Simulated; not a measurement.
TaS2: pressure series

The reference is TaS2 (space group R3m, No. 160; a = 3.3007 Å, c = 17.8774 Å (hexagonal axes); a cell from a computed database, its experimental status unchecked; layered, stacked along the Cartesian z axis).

Cell and atoms are relaxed at each pressure.

All numbers come from plane-wave PAW DFT at the PBE-D3(BJ) level (unnamed code 420 eV), no spin-orbit coupling, earlier PAW set.

Notes on the quantities. enthalpy: H = E + PV relative to the base's energy.

```tsv
change	c/a ratio	enthalpy	lattice parameter a
base	5.416	–	3.301 Å
pressure −2 GPa	5.648	-0.24 eV/atom	3.325 Å
pressure −1 GPa	5.498	-0.12 eV/atom	3.312 Å
pressure 1.8 GPa	5.321	+0.21 eV/atom	3.282 Å
pressure 4.2 GPa	5.244	+0.47 eV/atom	3.261 Å
pressure 9 GPa	5.164	+0.98 eV/atom	3.221 Å
pressure 18 GPa	5.109	+1.88 eV/atom	3.158 Å
pressure 30 GPa	5.105	+3.00 eV/atom	3.086 Å
pressure 45 GPa	5.133	+4.31 eV/atom	3.012 Å
pressure 60 GPa	5.169	+5.53 eV/atom	2.949 Å
```

Load acts through the strain it causes; cell and atoms are relaxed under it. Stability against distortions was not tested. Competing high-pressure phases were not computed. The final runs are not spin-polarised. An odd electron count without spin: TaS2. TaS2 has a high density of states at the Fermi level and may be magnetic at this level.
